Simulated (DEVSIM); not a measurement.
System: Au/ZrO2/n-Si capacitor, at 300 K.

```csv
layer (left to right),material,thickness (nm),Nd (cm⁻³)
1,ZrO2,17.0,-
2,Si,3100,3.4e16
```

Metal gate on the left, work function 5.1 eV. Fixed charge at the semiconductor interface -1.9e10 cm⁻² (in units of +e); interface traps 1e12 cm⁻² eV⁻¹, uniform in energy, neutral level at 0.3 of the gap above the valence band.

The device is made up for the run: typed textbook-type constants, with dimensions and the other settings drawn at random. Values at 300 K.

```tsv
parameter	ZrO2	Si
gap (eV)	5.7	1.124
affinity (eV)	2.6	4.05
permittivity	25	11.7
Nc (cm⁻³)	-	2.86e19
Nv (cm⁻³)	-	3.1e19
```

Simulated with DEVSIM: 1D Poisson equation in equilibrium, Boltzmann statistics, complete ionisation; no quantum confinement or tunnelling. Metal contacts follow the ideal Schottky-Mott rule: no Fermi-level pinning, no interface dipoles.

Q: Give the band bending (positive: bands bend down) and minority sheet density.

A: 
```json
[
 {"Vg (V)": "-0.5", "ψs (V)": "-0.948", "minority carriers (cm⁻²)": "2.5e12"},
 {"Vg (V)": "-0.2", "ψs (V)": "-0.893", "minority carriers (cm⁻²)": "6.2e11"},
 {"Vg (V)": "0.1", "ψs (V)": "-0.700", "minority carriers (cm⁻²)": "6.2e8"},
 {"Vg (V)": "0.4", "ψs (V)": "-0.446", "minority carriers (cm⁻²)": "< 1e8"},
 {"Vg (V)": "0.7", "ψs (V)": "-0.196", "minority carriers (cm⁻²)": "< 1e8"},
 {"Vg (V)": "1", "ψs (V)": "0.030", "minority carriers (cm⁻²)": "< 1e8"},
 {"Vg (V)": "1.3", "ψs (V)": "0.139", "minority carriers (cm⁻²)": "< 1e8"}
]
```
